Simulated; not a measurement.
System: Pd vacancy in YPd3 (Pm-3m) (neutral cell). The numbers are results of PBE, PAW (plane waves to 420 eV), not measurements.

Cell of 32 host sites held at the relaxed PBE lattice; a 2×2×2 k-point mesh shifted by half a step; Fermi-Dirac width 0.10 eV, spin-restricted; finite-size errors left in. No zero-point or tunnelling terms. Forms of the defect that were not tried may lie lower.

Barriers: single points on a 4×4×4 k-point mesh shifted by half a step at the bands' geometries (they differ from the bands' own by up to 0.10 eV, and are uncertain by about as much).

The step: one Pd atom jumps into the vacancy from a nearby Pd site; the atom moves 2.94 Å along (-0.50, 0.00, 0.50) of the unit cell; the moving atom starts with neighbours 2 Pd at 2.90, 2 Pd at 2.91, 2 Pd at 2.92, Pd at 2.94; 2 Y at 2.90, 2 Y at 2.92 Å and ends with 2 Pd at 2.90, 2 Pd at 2.91, 2 Pd at 2.92, Pd at 2.94; 2 Y at 2.90, 2 Y at 2.92 Å.

Problem. Predict the migration barrier of this step from PBE, PAW.

Solution. 0.80 eV, the same both ways. At the saddle the moving atom has neighbours 2 Pd at 2.64, 2 Pd at 2.78; 2 Y at 2.88 Å. The saddle point's order was not checked, and it lies on a symmetry element of the cell, where a band can be held.
